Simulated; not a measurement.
```yaml
crystal:
  lattice:
    - [4.23930, 0.00000, 0.00000]
    - [0.00000, 5.99490, 0.00000]
    - [0.00000, 0.00000, 29.59687]
  atoms:
    - { symbol: Mg, position: [0.00000, 0.98675, 0.99782] }
    - { symbol: Se, position: [0.50000, 0.23421, 0.00089] }
    - { symbol: Mg, position: [0.50000, 0.49125, 0.07126] }
    - { symbol: Se, position: [0.00000, 0.74050, 0.07031] }
    - { symbol: Mg, position: [0.00000, 0.99033, 0.14213] }
    - { symbol: Se, position: [0.50000, 0.24001, 0.14258] }
    - { symbol: Mg, position: [0.50000, 0.49083, 0.21398] }
    - { symbol: Se, position: [0.00000, 0.74090, 0.21398] }
    - { symbol: Mg, position: [0.00000, 0.99033, 0.28583] }
    - { symbol: Se, position: [0.50000, 0.24001, 0.28539] }
    - { symbol: Mg, position: [0.50000, 0.49125, 0.35671] }
    - { symbol: Se, position: [0.00000, 0.74050, 0.35766] }
    - { symbol: Mg, position: [0.00000, 0.98675, 0.43015] }
    - { symbol: Se, position: [0.50000, 0.23421, 0.42708] }
    - { symbol: Hg, position: [0.50000, 0.50782, 0.49928] }
    - { symbol: S, position: [0.00000, 0.75867, 0.49935] }
    - { symbol: Hg, position: [0.00000, 0.01167, 0.57065] }
    - { symbol: S, position: [0.50000, 0.26084, 0.57129] }
    - { symbol: Hg, position: [0.50000, 0.51278, 0.64256] }
    - { symbol: S, position: [0.00000, 0.76222, 0.64236] }
    - { symbol: Hg, position: [0.00000, 0.01229, 0.71398] }
    - { symbol: S, position: [0.50000, 0.26191, 0.71398] }
    - { symbol: Hg, position: [0.50000, 0.51278, 0.78541] }
    - { symbol: S, position: [0.00000, 0.76222, 0.78560] }
    - { symbol: Hg, position: [0.00000, 0.01167, 0.85731] }
    - { symbol: S, position: [0.50000, 0.26084, 0.85667] }
    - { symbol: Hg, position: [0.50000, 0.50782, 0.92868] }
    - { symbol: S, position: [0.00000, 0.75867, 0.92862] }
```

Level of theory: PBE (plane waves to 420 eV, PAW). Spin–orbit coupling is left out; with elements this heavy it can move edges by tenths of an eV. Its k-point mesh 7×5×1, Fermi–Dirac width 0.01 eV.

**Question.** This cell holds two materials in layers. Name them, and give its gap.

**Answer.** A (110) superlattice of 7 layers of MgSe and 7 of HgS (both in the zinc blende type), in-plane lattice that of MgSe; the cell holds Mg7Se7Hg7S7 (MgSe and HgS held in this type, which need not be the stable form).
The PBE gap of the superlattice over the mesh and listed points off it comes out as 0.21 eV.
